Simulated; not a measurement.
What uniaxial stress, 5 GPa tension along x does to PbTiO3

Take PbTiO$_{3}$ in the cubic perovskite structure (space group Pm-3m, No. 221; a = 3.919 Å) as the base. Axes: x, y, z lie along the cube axes.

The change: uniaxial stress, 5 GPa tension along x, with the cell and atoms free to relax against it.

Method: PBEsol, without spin-orbit coupling. k-mesh 9×9×9 (Γ-centred); smearing 0.05 eV (Fermi–Dirac).

```csv
quantity,base,changed,shift
volume per atom,12.04 Å³,12.16 Å³,+0.12 Å³
shortest interatomic distance,1.960 Å,1.947 Å,-0.0121 Å
energy relative to the base (free energy F),0 meV/atom,+4.4 meV/atom,+4.4 meV/atom
band gap,1.57 eV,1.51 eV,-0.06 eV
gap character,–,"indirect, X → Γ",–
hole mass,"0.22 mₑ along k, 0.74 mₑ across (at X)","0.80 mₑ along x, 0.65 mₑ along y, 0.21 mₑ along z (at X)",–
"valley order (the lowest conduction-band minima on the path, energy above the VBM, named in the base's zone)","Γ 1.57 eV; a point along ⟨100⟩, about 0.1 Å⁻¹ from Γ 1.57 eV; X along ⟨100⟩ 1.57 eV; a point along ⟨111⟩, about 0.7 Å⁻¹ from Γ 2.60 eV","Γ 1.51 eV; X along [100] 1.54 eV; a point along [100], about 0.7 Å⁻¹ from Γ 1.54 eV; a point along [100], about 0.6 Å⁻¹ from Γ 1.54 eV",–
"strain response (xx, yy, zz)",–,"(+2.28, −0.62, −0.62) %",–
secant Young's modulus along x,–,220 GPa,–
mean lateral Poisson ratio,–,0.27,–
```

With Pb present, leaving out spin-orbit coupling can change the band edges. Effective masses come from finite differences of ±0.01 Å⁻¹. Along k means along the line from Γ to the band edge. Stability under load was not tested beyond the relaxation. The final runs are not spin-polarised. Many cubic perovskites are stable only at high temperature; tilts and polar distortions were not tested. This is not the structure that PbTiO3 has at room temperature and ambient pressure. k-point labels follow each cell's own Brillouin zone.
